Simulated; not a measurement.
The starting structures come from a database of crystals and need not be the phases stable at ambient conditions.

 Where the default PAW files enter, the runs use the earlier of the program's two default sets.

Crystal: KSc(MoO₄)₂ (P-3m1, not sure to be the ambient phase, 12 atoms a cell, 18.5 Å³ an atom, -6 GPa at this level); planes in its conventional cell.

These are r2SCAN (plane waves, PAW) values and carry that method's errors.

The gap is the functional's own, uncorrected, and κ follows it; spin-orbit coupling is left out. Mid-gap values are interpolated between the computed energies.

| plane | area of the cell (Å²) | mid-gap κ (1/Å) | largest κ in the gap (1/Å) |
|---|---|---|---|
| (001) | 30.0 | 0.60 | 0.60 |
| (100) | 43.6 | … | … |

### Question
The slowest decay depends on the direction. Supply the withheld values.

### Answer

- (100), mid-gap κ (1/Å): 0.45
- (100), largest κ in the gap (1/Å): 0.45
